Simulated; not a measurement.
An armchair MoS2 nanoribbon, N = 10, bare edges, off equilibrium:

```xyz
30
Lattice="25.5000 0.0000 0.0000 0.0000 14.5000 0.0000 0.0000 0.0000 5.5079" Properties=species:S:1:pos:R:3 pbc="T T T"
S      5.5950     5.6933     3.6719
Mo     5.5950     7.2500     1.8360
S      5.5950     8.8066     3.6719
S      7.1850     5.6933     0.9180
Mo     7.1850     7.2500     4.5899
S      7.1850     8.8066     0.9180
S      8.7750     5.6933     3.6719
Mo     8.7750     7.2500     1.8360
S      8.7750     8.8066     3.6719
S     10.3650     5.6933     0.9180
Mo    10.3650     7.2500     4.5899
S     10.3650     8.8066     0.9180
S     11.9550     5.6933     3.6719
Mo    11.9550     7.2500     1.8360
S     11.9550     8.8066     3.6719
S     13.5450     5.6933     0.9180
Mo    13.5450     7.2500     4.5899
S     13.5450     8.8066     0.9180
S     15.1350     5.6933     3.6719
Mo    15.1350     7.2500     1.8360
S     15.1350     8.8066     3.6719
S     16.7250     5.6933     0.9180
Mo    16.7250     7.2500     4.5899
S     16.7250     8.8066     0.9180
S     18.3150     5.6933     3.6719
Mo    18.3150     7.2500     1.8360
S     18.3150     8.8066     3.6719
S     19.9050     5.6933     0.9180
Mo    19.9050     7.2500     4.5899
S     19.9050     8.8066     0.9180
```

Computed with PBE (plane waves to 420 eV, PAW). Mesh 1×1×6. No spin polarisation, so a magnetic state wasn't tested. It repeats along c; a and b span vacuum. An idealised model, cut from the flat sheet. Values not marked SOC lack spin–orbit coupling. Fermi–Dirac width 0.02 eV.

Problem. What forces act on the atoms (eV/Å, in the order given)?

Solution. 
```tsv
atom	Fx	Fy	Fz
S1	-0.416	0.647	-0.854
Mo2	1.866	0.000	1.554
S3	-0.416	-0.647	-0.854
S4	-0.499	0.221	-0.051
Mo5	-0.446	0.000	0.404
S6	-0.499	-0.221	-0.051
S7	0.072	-0.113	0.014
Mo8	0.098	0.000	-0.163
S9	0.072	0.113	0.014
S10	-0.030	-0.140	0.033
Mo11	0.081	0.000	-0.119
S12	-0.030	0.140	0.033
S13	0.006	-0.151	0.002
Mo14	-0.052	0.000	0.035
S15	0.006	0.151	0.002
S16	-0.006	-0.151	0.002
Mo17	0.052	0.000	0.035
S18	-0.006	0.151	0.002
S19	0.030	-0.140	0.033
Mo20	-0.081	0.000	-0.119
S21	0.030	0.140	0.033
S22	-0.072	-0.113	0.014
Mo23	-0.098	0.000	-0.163
S24	-0.072	0.113	0.014
S25	0.499	0.221	-0.051
Mo26	0.446	0.000	0.404
S27	0.499	-0.221	-0.051
S28	0.416	0.647	-0.854
Mo29	-1.866	0.000	1.554
S30	0.416	-0.647	-0.854
```
